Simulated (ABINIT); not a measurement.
**Input and output of a self-consistent single point for SrClO (P6_3mc, 6 atoms in the cell) (ABINIT)**

Method of the run: PBEsol, PAW (JTH v2.0 PBE PAW, files made for PBE) (plane waves; ABINIT 10.0.3).

Input:

```
# SrClO, JTH v2.0 PBE PAW
pp_dirpath "./"
pseudos "Sr.GGA_PBE-JTH.xml, Cl.GGA_PBE-JTH.xml, O.GGA_PBE-JTH.xml"
acell 3*1.0
rprim
         8.2117629301    0.0000000860    0.0000000000
        -4.1058815395    7.1115952643    0.0000000000
         0.0000000000    0.0000000000   18.5491132229
natom 6
ntypat 3
znucl 38 17 8
typat 1 1 2 2 3 3
xcart
        -0.0000000496    4.7410635382   17.4200287010
         4.1058814402    2.3705318121    8.1454720896
        -0.0000000496    4.7410635382    4.6215115595
         4.1058814402    2.3705318121   13.8960681709
         0.0000000000    0.0000000000    8.9876018299
         0.0000000000    0.0000000000   18.2621584413
ecut 26
pawecutdg 52
pawxcdev 0
ixc -116133
occopt 7
tsmear 0.00036749
nband 30
kptopt 1
ngkpt 7 7 3
nshiftk 1
shiftk 0 0 0
nstep 60
tolvrs 1.0e-10
prtwf 0
prtden 0
prtvol 1
```

Output (repeated stretches shortened):

```
 Symmetries : space group P6_3 m c (#186); Bravais hP (primitive hexag.)

 -outvars: echo values of preprocessed input variables --------
            acell      1.0000000000E+00  1.0000000000E+00  1.0000000000E+00 Bohr
             ecut      2.60000000E+01 Hartree
              ixc     -116133
         kptrlatt        7    0    0      0    7    0      0    0    3
          kptrlen      5.56473397E+01
            natom           6
            nband          30
            ngfft          40      40      90
          ngfftdg          54      54     125
             nkpt          16
            nstep          60
             nsym          12
           ntypat           3
           occopt           7
        pawecutdg      5.20000000E+01 Hartree
         pawxcdev           0
            rprim      8.2117629301E+00  8.6000000000E-08  0.0000000000E+00
                      -4.1058815395E+00  7.1115952643E+00  0.0000000000E+00
                       0.0000000000E+00  0.0000000000E+00  1.8549113223E+01
          spgroup         186
           tolvrs      1.00000000E-10
           tsmear      3.67490000E-04 Hartree
            typat      1  1  2  2  3  3
           useylm           1
             xred      3.3333333333E-01  6.6666666667E-01  9.3913000000E-01
                       6.6666666667E-01  3.3333333333E-01  4.3913000000E-01
                       3.3333333333E-01  6.6666666667E-01  2.4915000000E-01
                       6.6666666667E-01  3.3333333333E-01  7.4915000000E-01
                      -3.7007434154E-17  1.8503717077E-17  4.8453000000E-01
                      -3.7007434154E-17  1.8503717077E-17  9.8453000000E-01
            znucl       38.00000   17.00000    8.00000

== DATASET  1 ==================================================================

 Real(R)+Recip(G) space primitive vectors, cartesian coordinates (Bohr,Bohr^-1):
 R(1)=  8.2117629  0.0000001  0.0000000  G(1)=  0.1217765  0.0703077  0.0000000
 R(2)= -4.1058815  7.1115953  0.0000000  G(2)= -0.0000000  0.1406154  0.0000000
 R(3)=  0.0000000  0.0000000 18.5491132  G(3)=  0.0000000  0.0000000  0.0539109
 Unit cell volume ucvol=  1.0832447E+03 bohr^3
 Angles (23,13,12)=  9.00000000E+01  9.00000000E+01  1.20000000E+02 degrees

 Coarse grid specifications (used for wave-functions):

 getcut: wavevector=  0.0000  0.0000  0.0000  ngfft=  40  40  90
         ecut(hartree)=     26.000   => boxcut(ratio)=   2.11382

 Fine grid specifications (used for densities):

 getcut: wavevector=  0.0000  0.0000  0.0000  ngfft=  54  54 125
         ecut(hartree)=     52.000   => boxcut(ratio)=   2.02624

   3.00064367E+03                                ecore*ucvol(ha*bohr**3)

_setup2: Arith. and geom. avg. npw (full set) are    6857.313    6857.287

--- !BeginCycle
solver: {iscf: 17, nstep: 60, nline: 4, wfoptalg: 10, }
tolerances: {tolvrs: 1.00E-10, }
...

     iter   Etot(hartree)      deltaE(h)  residm     nres2
 ETOT  1  -124.72693146203    -1.247E+02 3.435E-02 9.581E+01
 ETOT  2  -124.95182665872    -2.249E-01 1.037E-02 2.123E+02
 ETOT  3  -124.67741310772     2.744E-01 4.181E-03 3.072E+01
 ETOT  4  -124.67917707740    -1.764E-03 1.451E-03 2.801E+01
 ETOT  5  -124.71210447834    -3.293E-02 3.462E-04 4.948E+01
 ETOT  6  -124.66924846116     4.286E-02 3.692E-04 2.080E+01
   [... 27 lines left out ...]
 ETOT 34  -124.63881498377    -1.513E-08 1.080E-05 1.803E-07
 ETOT 35  -124.63881499066    -6.893E-09 3.193E-05 3.392E-08
 ETOT 36  -124.63881499387    -3.211E-09 8.966E-06 3.567E-09
 ETOT 37  -124.63881499561    -1.742E-09 2.373E-05 2.246E-10
 ETOT 38  -124.63881499702    -1.408E-09 9.048E-06 2.815E-11

 At SCF step   38       nres2   =  2.81E-11 < tolvrs=  1.00E-10 =>converged.

 Cartesian components of stress tensor (hartree/bohr^3)
  sigma(1 1)=  1.88102936E-04  sigma(3 2)=  0.00000000E+00
  sigma(2 2)=  1.88102936E-04  sigma(3 1)=  0.00000000E+00
  sigma(3 3)=  1.07945550E-04  sigma(2 1)= -1.08803626E-14

 ----iterations are completed or convergence reached----

 reduced coordinates (array xred) for    6 atoms
       0.333333333333      0.666666666667      0.939130000002
       0.666666666667      0.333333333333      0.439130000002
       0.333333333333      0.666666666667      0.249150000001
       0.666666666667      0.333333333333      0.749150000001
      -0.000000000000      0.000000000000      0.484530000000
      -0.000000000000      0.000000000000      0.984530000000
 cartesian forces (eV/Angstrom) at end:
    1     -0.00000000000000    -0.00000000000000     0.17276286969605
    2      0.00000000000000    -0.00000000000000     0.17276286969605
    3      0.00000000000000    -0.00000000000000     0.11083991315676
    4      0.00000000000000    -0.00000000000000     0.11083991315676
    5     -0.00000000000000     0.00000000000000    -0.28360278285281
    6      0.00000000000000     0.00000000000000    -0.28360278285281
 frms,max,avg= 1.1669668E-01 2.8360278E-01   0.000E+00  0.000E+00 -3.194E-03 e/A
 length scales=  1.000000000000  1.000000000000  1.000000000000 bohr
              =  0.529177208590  0.529177208590  0.529177208590 angstroms
 Fermi (or HOMO) energy (hartree) =   0.00957   Average Vxc (hartree)=  -0.30191
 Eigenvalues (hartree) for nkpt=  16  k points:
 kpt#   1, nband= 30, wtk=  0.00680, kpt=  0.0000  0.0000  0.0000 (reduced coord)
  -1.17160   -1.17158   -0.53744   -0.53634   -0.51928   -0.51143   -0.50880   -0.50880
  -0.50872   -0.50872   -0.46752   -0.45564   -0.05691   -0.05523   -0.03654   -0.03654
  -0.03034   -0.03034   -0.00285   -0.00262   -0.00262    0.00250    0.00250    0.01515
   0.19000    0.23019    0.28323    0.28356    0.28824    0.28847
      occupation numbers for kpt#   1
   2.00000    2.00000    2.00000    2.00000    2.00000    2.00000    2.00000    2.00000
   2.00000    2.00000    2.00000    2.00000    2.00000    2.00000    2.00000    2.00000
   2.00000    2.00000    2.00000    2.00000    2.00000    2.00000    2.00000    0.00000
   0.00000    0.00000    0.00000    0.00000    0.00000    0.00000
 prteigrs : prtvol=0 or 1, do not print more k-points.

--- !EnergyTerms
comment             : Components of total free energy in Hartree
kinetic             :  4.63491827154343E+01
hartree             :  3.14157412571520E+01
xc                  : -2.85198340482584E+01
Ewald energy        : -8.64965786262706E+01
psp_core            :  2.77005145089508E+00
local_psp           : -1.05919360463996E+02
spherical_terms     :  1.57620446743159E+01
internal            : -1.24638753040727E+02
'-kT*entropy'       : -6.05468182711539E-05
total_energy        : -1.24638813587546E+02
total_energy_eV     : -3.39159460038569E+03
...

-Cartesian components of stress tensor (GPa)         [Pressure= -4.7481E+00 GPa]
- sigma(1 1)=  5.53417852E+00  sigma(3 2)=  0.00000000E+00
- sigma(2 2)=  5.53417853E+00  sigma(3 1)=  0.00000000E+00
- sigma(3 3)=  3.17586718E+00  sigma(2 1)= -3.20111265E-10

 Calculation completed.
```

The run converged in 38 iterations.

The starting cell comes from a database of computed structures (which also holds hypothetical and non-ambient phases and stackings), without a prior relaxation at this level. Its lattice was rescaled by a random factor within 2.5 % of one. The potentials were made for another functional than the one used. The run is without spin polarisation, although the 46 valence electrons of the two formula units leave an odd number on each (a hole in the anion p bands). Sr²⁺, Cl⁻ and O²⁻ do not balance in this formula, and the cell looks like that of the hydroxide chloride Sr(OH)Cl with its hydrogen atoms missing, so the hole, the forces and the lack of a gap should not be taken for those of a real compound. A magnetic state, which was not tried, may lie lower and could change the forces and open a gap. With a pressure of about -5 GPa the cell is away from its equilibrium volume at this level. The run gives no clean gap (levels at the Fermi energy touch, overlap or are partly filled at this smearing), which alone does not show that the compound is a metal.

Cost on one core of a shared machine: roughly 10 min.
